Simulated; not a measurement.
Take AlCr$_{2}$C (space group P6_3/mmc, No. 194; non-magnetic) as the base.

```
AlCr2C
1.0
    2.81185     0.00000     0.00000
   -1.40592     2.43513     0.00000
    0.00000     0.00000    12.59915
Al Cr C
2 4 2
Direct
  0.33333   0.66667   0.75000
  0.66667   0.33333   0.25000
  0.33333   0.66667   0.08437
  0.66667   0.33333   0.58437
  0.66667   0.33333   0.91563
  0.33333   0.66667   0.41563
  0.00000   0.00000   0.00000
  0.00000   0.00000   0.50000
```

The values are results of PBEsol/PAW, spin-orbit coupling left out, not measurements.

One change was made to it. Results:

```json
[
 {"quantity": "density", "base": "5.50 g/cm³", "after": "5.81 g/cm³"},
 {"quantity": "shortest interatomic distance", "base": "1.940 Å", "after": "1.950 Å"}
]
```

Q: Which change produced these results?
(A) Al → Si
(B) C → Be
(C) C → O

A: A, Al → Si. For comparison, the density in the other runs: C → O gives 5.69 g/cm³; C → Be gives 5.03 g/cm³.

Stability against distortions was not tested. As relaxed here, AlCr2O and BeAlCr2 are hypothetical phases, not in the database extracts checked. Seeded moments were not kept for Al → Si, the base, C → O and C → Be. No Hubbard U is applied and the magnetic state is the run's own (AlCr2O ferromagnetic, Cr2SiC weakly so, with 0.72 μB per cell); antiferromagnetic orders, some of which fit in this cell, were not compared and can change the structure and density. Spin-polarised in the final run: Cr2SiC and AlCr2O; the other runs are not. BeAlCr2 changed shape or symmetry markedly on relaxing and may have left the parent's structure type.
